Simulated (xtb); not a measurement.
xtb 6.7.1, GFN1-xTB: V(NH)(NMe2)2(NEt2) (CC[N](CC)[V](=[NH])([N](C)C)[N](C)C), 36 atoms. The geometry is a generated start, not checked to be a minimum at this level.

```json
{
 "method": "GFN1-xTB",
 "--acc": "1 (default)",
 "--etemp (K)": "300 (default)",
 "detailed input (--input)": "none: ANC optimiser, Lindh (1995) Hessian, microcycle=20, maxdispl=1.0, hlow=0.01 (default)",
 "basis_functions": "104",
 "valence_electrons": "80"
}
```

Charge 0 and multiplicity 1 are set for this test and not shown to be the ground state.

The structure is relaxed from this start with --opt LEVEL for the levels crude, sloppy, loose, lax, normal, tight, vtight, extreme, once each. Up to the end of the extreme run atoms move by at most 1.5 Å along an axis.

Question: Which level is enough to come within 20 meV of the tightest end point?

Answer: normal: 64 cycles against 101, ending 1.1 meV above.

| level | cycles | energy above the extreme run (meV) | gradient norm (eV/Å) |
|---|---|---|---|
| crude | 4 | 86 | 0.38 |
| sloppy | 10 | 62 | 0.16 |
| loose | 11 | 61 | 0.16 |
| lax | 18 | 56 | 0.10 |
| normal | 64 | 1.1 | 0.029 |
| tight | 72 | 0.49 | 0.023 |
| vtight | 84 | 0.019 | 0.0078 |
| extreme | 101 | — | 0.0022 |
